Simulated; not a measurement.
Start from KBr in the rock salt structure (space group Fm-3m, No. 225; a = 6.705 Å). Axes: x, y, z lie along the cube axes.

Level of theory: PBE (plane waves to 420 eV, PAW, no spin-orbit coupling).

It is then changed as follows: uniaxial strain ε_zz = +3.00 %, all other strain components held at zero; the atoms relax in the strained cell.

Problem. Predict the stress tensor and what it implies for the stiffness.

Solution. Stress of the strained cell less that of the base (GPa, compression positive):
```
  -0.14    0.00    0.00
   0.00   -0.14    0.00
   0.00    0.00   -0.73
```

Then −Δσ_ii/ε with ε = 0.0300 gives secant stiffness values (nonlinear terms included at this strain): C33 ≈ 24 GPa.

No phonon test of stability was made.

The program is a quantum-chemistry and plane-wave code.
